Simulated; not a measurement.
For CsCl-type AlIr (structure not from a measured cell), LDA (plane waves, PAW) gives:

```
Property                    Value
-------------------  ------------
lattice parameter a       2.969 Å
cohesive energy      7.61 eV/atom
```

Question: What does PBE-D3(BJ) (plane waves, PAW) give for the same quantities?

Answer: 
- lattice constant a: 2.985 Å (grows by 0.5 %)
- cohesive energy: 6.89 eV/atom (drops by 0.72 eV/atom)

Changes are worked out from the printed values.

Unless a cell is named, each level is at its own relaxed cell (LDA 13.08, PBE-D3(BJ) 13.30 Å³/atom).

Levels without +SOC leave out spin–orbit coupling, which shifts energies and cells of such heavy elements.

Caveats: the relaxation could not lower the start's symmetry, so the cell can be a saddle point above a distorted one (LDA, PBE-D3(BJ)). The program's density-functional and Hartree–Fock values are scalar-relativistic unless marked +SOC, with PAW data made under PBE.
